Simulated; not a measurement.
Amorphous B40C8H24, 72 atoms at 1.45 g/cm³, one PBE-relaxed geometry, zone centre. Methods: PBE, scalar-relativistic without spin-orbit coupling; r2SCAN, scalar-relativistic without spin-orbit coupling; HSE06, scalar-relativistic without spin-orbit coupling. Plane waves to 420 eV (r2SCAN 500 eV); exact exchange is cut at the cell's faces. The zone-centre spacing is not the band gap: the bands disperse noticeably over the zone in a cell this small, so it is a value of this cell and k-point. All rungs ran without spin polarisation.

It comes from a melt-quench run on a machine-learned potential (CHGNet), relaxed afterwards by DFT. The hot cell started wider than the set density and was brought back towards it in steps. It is the lowest in DFT energy of 2 quenches. It is a model cell: composition and starting density were chosen by hand, and all elements were melted together. No dispersion term was used. Its density started from a set value of 1.45 and ended at 1.45 g/cm³. Cooling (nominally 880 K/ps over its main leg) ran many orders faster than in experiment, which tends to leave more defects and strain. Values belong to this one cell and scatter from quench to quench. The volume was held where the preparation left it, at a PBE pressure of -1.5 GPa (tension). Stress components on the final sampling reach 2.4 GPa. On a 2×2×2 Γ-centred mesh force components of up to 0.16 eV/Å stay, since the relaxation ran on one k-point at (1/4, 1/4, 1/4).

The relaxation ran on one k-point at (1/4, 1/4, 1/4). At PBE the gap is 0.29 eV on a 2×2×2 Γ-centred mesh, and the spacing at the zone centre alone 0.76 eV.

Question: What zone-centre spacing does r2SCAN give, roughly?

Answer: 0.88 eV (+0.12 eV against PBE).

Question: What zone-centre spacing does HSE06 give, roughly?

Answer: 1.40 eV (+0.64 eV against PBE).

The highest filled and the lowest empty state spread over these numbers of atoms (participation numbers): PBE: 25.8 and 15.8; r2SCAN: 25.9 and 15.2; HSE06: 26.4 and 14.2.
